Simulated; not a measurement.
**SrTe: band gap against strain**

SrTe (rock salt, Fm-3m, 37.917 Å³/atom at rest) under an equal strain ε in the (111) plane with the normal axis free, as in a coherent film. PBE in a plane-wave DFT program (PAW, default set), 420 eV, 9×9×9 Γ-centred mesh, Fermi-Dirac smearing 0.05 eV; ions are relaxed within the symmetry of each cell. Gaps are the smallest over the k-mesh and a band path, without spin-orbit coupling; in all rows the valence edge lies at Γ and the conduction edge at about 0.9 Å⁻¹ from Γ.

Here s stands for strain and Eg for gap.

| strain (%) | gap (eV) |
|---|---|
| -2.50 | ? |
| -1.25 | 1.71 |
| -0.83 | 1.74 |
| -0.42 | 1.76 |
| 0.00 | 1.78 |

Task: Using a straight line, estimate the missing Eg at s = -2.50 from the other rows, showing the fit.

Result: Means: s -0.62500, Eg 1.748. About the means, the sum of products is 0.047850 and the sum of squares of s is 0.86530; the slope is their ratio. Least squares gives Eg = 1.782 + 0.0553·s. Residuals (row less fit): -0.003, 0.004, 0.001, -0.002; standard error 0.004 (degrees of freedom: 2). Over these rows the gap moves by 5.5 ± 0.4 eV per unit strain. At the withheld row, Eg = 1.782 + 0.0553 × (-2.50) = 1.644 eV. The calculation gives 1.62 eV, 0.024 eV below the prediction (15.0 % of the range of Eg in the table). The row lies outside the fitted rows, so this is an extrapolation. The fitted rows scatter only by rounding.

Spin-orbit coupling is left out, which can shift this property for SrTe. Rows are the converged runs of the series near zero and its far end; series whose fitted rows scatter by over a few per cent of the range, as at a crossing or softening among them, aren't shown in this form. Most that stay on the fit to the last digits aren't either.
